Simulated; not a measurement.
The starting structures come from a database of crystals and need not be the phases stable at ambient conditions.

Tunnelling through a barrier is set by its complex band structure: the current falls as exp(−2κd) with the smallest κ.

```yaml
crystal:
  lattice:
    - [7.08065, 0.00000, 0.00000]
    - [0.00000, 8.39648, 0.00000]
    - [0.00000, 4.19824, 4.19824]
  atoms:
    - { symbol: Ge, position: [0.00000, 0.91440, 0.17120] }
    - { symbol: Ge, position: [0.25000, 0.58560, 0.00000] }
    - { symbol: Ge, position: [0.50000, 0.08560, 0.82880] }
    - { symbol: Ge, position: [0.75000, 0.41440, 0.00000] }
    - { symbol: Ge, position: [0.75456, 0.83056, 0.54154] }
    - { symbol: Ge, position: [0.00456, 0.87210, 0.79734] }
    - { symbol: Ge, position: [0.25456, 0.16944, 0.45846] }
    - { symbol: Ge, position: [0.50456, 0.12790, 0.20266] }
    - { symbol: Ge, position: [0.99544, 0.33056, 0.79734] }
    - { symbol: Ge, position: [0.74544, 0.37210, 0.45846] }
    - { symbol: Ge, position: [0.49544, 0.66944, 0.20266] }
    - { symbol: Ge, position: [0.24544, 0.62790, 0.54154] }
```

The cell is taken as given.

Transport runs along the normal of the first two printed cell vectors, the (110) plane of the conventional cell.

No gap correction and no spin-orbit coupling; mid-gap is the computed energy nearest the middle.

**Question.** Estimate the band gap and the smallest decay constant κ at mid-gap that r2SCAN returns for this system.

**Answer.** Gap 0.83 eV on a 4×8×8 mesh, which misses the band edges: channels are still open 0.03 eV above the mesh's valence top and open again at 0.81 eV, so the true r2SCAN gap is smaller. κ = 0.059 1/Å, at the zone centre.
